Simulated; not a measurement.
Consider a periodic stack without vacuum, rock-salt TiN (1 1 1) on alpha quartz (0 0 1) (film strained to the substrate, faces as cut): substrate slab Si9O16, film N12Ti12, surface cells [[1, 0], [0, 1]] and [[1, -2], [1, 1]], film strained by -3.5 and -3.5 %, faces Si/Si and N/Ti as cut (like faces can put a slab off its formula). Its start:

```
CELL_PARAMETERS angstrom
      5.02113     0.00000     0.04403
     -2.51056     4.34842    -0.05902
      2.54477    -0.59910    27.17229
ATOMIC_POSITIONS crystal
  Si 0.04921 0.48611 0.03424
  Si 0.44791 0.55171 0.17541
  Si 0.45233 0.02616 0.10624
  O  0.52345 0.86132 0.14831
  O  0.75575 0.18640 0.06718
  O  0.37413 0.28107 0.13345
  O  0.15278 0.77993 0.07694
  Si 0.89397 0.52217 0.24364
  Si 0.36899 0.58997 0.38024
  Si 0.34593 0.05133 0.31226
  O  0.15269 0.44812 0.21524
  O  0.44419 0.89253 0.35098
  O  0.62612 0.21141 0.26959
  O  0.75149 0.62534 0.20254
  O  0.26324 0.29908 0.34105
  O  0.04284 0.79639 0.28486
  Si 0.83798 0.60088 0.44844
  Si 0.25059 0.64640 0.58884
  Si 0.27736 0.12693 0.51660
  O  0.10025 0.52041 0.42417
  O  0.33214 0.91872 0.55190
  O  0.58627 0.30932 0.48038
  O  0.68055 0.65876 0.40426
  O  0.20568 0.36358 0.55095
  O  0.98589 0.90932 0.48388
  N  0.92985 0.51712 0.63160
  N  0.53343 0.80682 0.63168
  N  0.22659 0.16522 0.64469
  N  0.85071 0.85051 0.72650
  N  0.53022 0.18921 0.72647
  N  0.18942 0.51427 0.72666
  N  0.81431 0.20448 0.82038
  N  0.48082 0.53773 0.82049
  N  0.14750 0.87211 0.82052
  N  0.77350 0.55798 0.91564
  N  0.43466 0.88915 0.91568
  N  0.10248 0.22112 0.91566
  Ti 0.86967 0.16668 0.67209
  Ti 0.55803 0.51025 0.67299
  Ti 0.21039 0.84373 0.68202
  Ti 0.83600 0.52790 0.77237
  Ti 0.50297 0.86130 0.77239
  Ti 0.16958 0.19675 0.77197
  Ti 0.79291 0.88075 0.86667
  Ti 0.45991 0.21392 0.86666
  Ti 0.12650 0.54713 0.86656
  Ti 0.75160 0.23374 0.95807
  Ti 0.41557 0.56316 0.95769
  Ti 0.08434 0.89675 0.95835
```

The start was prepared with a machine-learned potential, and the result is one local minimum, with the in-plane cell held and forces under 0.04 eV/Å; the film can end far from its bulk form.

Level of theory: PBE (plane waves to 420 eV, PAW). Spin–orbit coupling is left out; the runs are not spin-polarised; PBE gaps are too small against experiment. Its k-point mesh 6×6×1, Fermi–Dirac width 0.05 eV.

Task: Predict the relaxed interface.

Result: 
- interface area: 21.8 Å²
- period: 26.74 Å
- gaps between the outermost planes at the two interfaces: 1.17 and 1.95 Å
- Si–Ti contacts across the interfaces within 1.22 times the sum of covalent radii: 6, mean 2.81 Å
- N–Si contacts across the interfaces within 1.22 times the sum of covalent radii: 2, mean 1.77 Å
- O–Ti contacts across the interfaces within 1.22 times the sum of covalent radii: 1, mean 2.55 Å
- estimate of the barrier: withheld, since the two interfaces are unlike
- slope of the mean potential energy in the substrate: +4.9 MV/cm × e
